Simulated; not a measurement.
**A computed series for BeS: response to strain**

The parent structure is BeS in the zinc blende structure (space group F-43m, No. 216; a = 4.8760 Å). Axes: x, y, z lie along the cube axes.

Strains are applied to the cell and any free atomic positions relax; under biaxial strain the out-of-plane vector relaxes too; under stress the whole cell relaxes.

Level of theory: PBE (plane waves to 420 eV, PAW, no spin-orbit coupling).

Candidates:
(a) biaxial strain +4.83 %, plane normal [111], relaxed out of plane
(b) strain tensor (xx, yy, zz, yz, xz, xy) = (−1.33, +1.92, −0.66, +0.94, +0.18, −0.88) %
(c) uniaxial strain ε_yy = −5.32 %
(d) uniaxial stress, 0.5 GPa compression along z

Notes on the quantities. energy relative to the base: free energy F.

Problem. Order them by energy relative to the base, highest first.

Solution. (a) biaxial strain +4.83 %, plane normal [111], relaxed out of plane (+43 meV/atom), (c) uniaxial strain ε_yy = −5.32 % (+21 meV/atom), (b) strain tensor (xx, yy, zz, yz, xz, xy) = (−1.33, +1.92, −0.66, +0.94, +0.18, −0.88) % (+5.1 meV/atom), (d) uniaxial stress, 0.5 GPa compression along z (+0.1 meV/atom)

Stability under load was not tested beyond the relaxation.

The program is a code for electronic structure.
